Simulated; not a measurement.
Start of a relaxation of (ZnSe)13/(ZnTe)5 zinc blende (001) superlattice on ZnSe:

```xyz
36
Lattice="4.0540 0.0000 0.0000 0.0000 4.0540 0.0000 0.0000 0.0000 53.4569" Properties=species:S:1:pos:R:3 pbc="T T T"
Zn     0.0000     0.0000     0.0000
Se     2.0270     0.0000     1.4330
Zn     2.0270     2.0270     2.8661
Se     0.0000     2.0270     4.2991
Zn     0.0000     0.0000     5.7322
Se     2.0270     0.0000     7.1652
Zn     2.0270     2.0270     8.5982
Se     0.0000     2.0270    10.0313
Zn     0.0000     0.0000    11.4643
Se     2.0270     0.0000    12.8974
Zn     2.0270     2.0270    14.3304
Se     0.0000     2.0270    15.7635
Zn     0.0000     0.0000    17.1965
Se     2.0270     0.0000    18.6295
Zn     2.0270     2.0270    20.0626
Se     0.0000     2.0270    21.4956
Zn     0.0000     0.0000    22.9287
Se     2.0270     0.0000    24.3617
Zn     2.0270     2.0270    25.7947
Se     0.0000     2.0270    27.2278
Zn     0.0000     0.0000    28.6608
Se     2.0270     0.0000    30.0938
Zn     2.0270     2.0270    31.5269
Se     0.0000     2.0270    32.9599
Zn     0.0000     0.0000    34.3930
Se     2.0270     0.0000    35.8260
Zn     2.0270     2.0270    37.2591
Te     0.0000     2.0270    38.8788
Zn     0.0000     0.0000    40.4986
Te     2.0270     0.0000    42.1184
Zn     2.0270     2.0270    43.7382
Te     0.0000     2.0270    45.3580
Zn     0.0000     0.0000    46.9778
Te     2.0270     0.0000    48.5975
Zn     2.0270     2.0270    50.2173
Te     0.0000     2.0270    51.8371
```

Calculation: PBE (plane waves to 420 eV, PAW). Spin–orbit coupling is left out. Its k-point mesh 6×6×1, Fermi–Dirac width 0.01 eV.

Held fixed: cell quantities a, b, angles; free forces relaxed under 0.02 eV/Å.

Q: What does it relax into, and how much energy is released?

A: The energy falls by 0.044 eV, and the end has space group P-4m2, which the start had and the run cannot lower.

```xyz
36
Lattice="4.0540 0.0000 0.0000 0.0000 4.0540 0.0000 0.0000 0.0000 53.8667" Properties=species:S:1:pos:R:3 pbc="T T T"
Zn     0.0000     0.0000     0.1299
Se     2.0270     0.0000     1.5659
Zn     2.0270     2.0270     3.0008
Se     0.0000     2.0270     4.4327
Zn     0.0000     0.0000     5.8655
Se     2.0270     0.0000     7.2983
Zn     2.0270     2.0270     8.7317
Se     0.0000     2.0270    10.1654
Zn     0.0000     0.0000    11.5994
Se     2.0270     0.0000    13.0336
Zn     2.0270     2.0270    14.4681
Se     0.0000     2.0270    15.9027
Zn     0.0000     0.0000    17.3375
Se     2.0270     0.0000    18.7723
Zn     2.0270     2.0270    20.2072
Se     0.0000     2.0270    21.6419
Zn     0.0000     0.0000    23.0766
Se     2.0270     0.0000    24.5111
Zn     2.0270     2.0270    25.9453
Se     0.0000     2.0270    27.3793
Zn     0.0000     0.0000    28.8129
Se     2.0270     0.0000    30.2463
Zn     2.0270     2.0270    31.6792
Se     0.0000     2.0270    33.1120
Zn     0.0000     0.0000    34.5439
Se     2.0270     0.0000    35.9787
Zn     2.0270     2.0270    37.4148
Te     0.0000     2.0270    39.0753
Zn     0.0000     0.0000    40.7299
Te     2.0270     0.0000    42.3883
Zn     2.0270     2.0270    44.0468
Te     0.0000     2.0270    45.7057
Zn     0.0000     0.0000    47.3646
Te     2.0270     0.0000    49.0231
Zn     2.0270     2.0270    50.6815
Te     0.0000     2.0270    52.3360
```
